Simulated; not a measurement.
The reference is CsSnBr3 in the cubic perovskite structure (space group Pm-3m, No. 221; a = 5.7645 Å). Axes: x, y, z lie along the cube axes.

Modification: tensor shear ε_yz = +1.99 % (engineering shear γ = 0.0398), atoms relaxed at fixed cell.

Levels (PAW, earlier PAW set): PBEsol (420 eV, no spin-orbit coupling); PBEsol+SOC (420 eV, spin-orbit coupling included).

The geometry is relaxed with PBEsol.

- PBEsol gap character: direct at T
- PBEsol band gap: 0.16 eV
- PBEsol width of the top valence band: 3.14 eV

Question: Predict the gap character, band gap and width of the top valence band from PBEsol+SOC.

Answer: The gap character remains direct at T; the band gap ends 0.02 eV smaller (0.16 eV → 0.14 eV), but with the band edges inverted; the width of the top valence band decreases by 0.26 eV (3.14 eV → 2.88 eV).

Single points use the geometry relaxed with PBEsol. Differences between runs with and without spin-orbit coupling are approximate. The cells carry an imposed strain or load. Whether these cells are dynamically stable was not tested. Many cubic perovskites are stable only at high temperature; tilts and polar distortions were not tested. The small net change of the gap does not mean a weak spin-orbit effect: the coupling lowers the Sn p conduction level by more than the PBEsol gap, so it drops below the Sn s–Br p valence level and a gap reopens between the swapped edges. This inversion comes from PBEsol's far too small gap; the real material has the normal band order. k-point labels follow each cell's own Brillouin zone.
